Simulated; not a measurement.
# (CdTe)3/(HgSe)11 zinc blende (001) superlattice on CdTe

A (001) superlattice of 3 double layers of CdTe and 11 of HgSe (both in the zinc blende type), in-plane lattice that of CdTe; the cell holds Cd3Te3Hg11Se11; its two interfaces are unlike, and offsets are their mean.

Calculation: PBE (plane waves to 420 eV, PAW). No spin–orbit coupling; with elements this heavy it can move edges by tenths of an eV. Its k-point mesh 7×7×1, Fermi–Dirac width 0.01 eV.

| Quantity | Result |
|---|---|
| period | 41.41 Å |
| in-plane lattice vector | 4.680 Å |
| strain of bulk HgSe held on this lattice, in plane and along the normal | +5.72 %, then -8.61 % |
| PBE gap of the superlattice over the mesh and listed points off it | 0.17 eV |

```xyz
28
Lattice="4.6798 0.0000 0.0000 0.0000 4.6798 0.0000 0.0000 0.0000 41.4114" Properties=species:S:1:pos:R:3 pbc="T T T"
Cd     0.0000     0.0000    -0.2604
Te     2.3399     0.0000     1.3873
Cd     2.3399     2.3399     3.0331
Te     0.0000     2.3399     4.6901
Cd     0.0000     0.0000     6.3424
Te     2.3399     0.0000     7.9891
Hg     2.3399     2.3399     9.6445
Se     0.0000     2.3399    11.1019
Hg     0.0000     0.0000    12.5392
Se     2.3399     0.0000    13.9700
Hg     2.3399     2.3399    15.4008
Se     0.0000     2.3399    16.8344
Hg     0.0000     0.0000    18.2642
Se     2.3399     0.0000    19.6977
Hg     2.3399     2.3399    21.1268
Se     0.0000     2.3399    22.5601
Hg     0.0000     0.0000    23.9893
Se     2.3399     0.0000    25.4228
Hg     2.3399     2.3399    26.8521
Se     0.0000     2.3399    28.2856
Hg     0.0000     0.0000    29.7149
Se     2.3399     0.0000    31.1481
Hg     2.3399     2.3399    32.5769
Se     0.0000     2.3399    34.0103
Hg     0.0000     0.0000    35.4388
Se     2.3399     0.0000    36.8733
Hg     2.3399     2.3399    38.3011
Se     0.0000     2.3399    39.7448
```
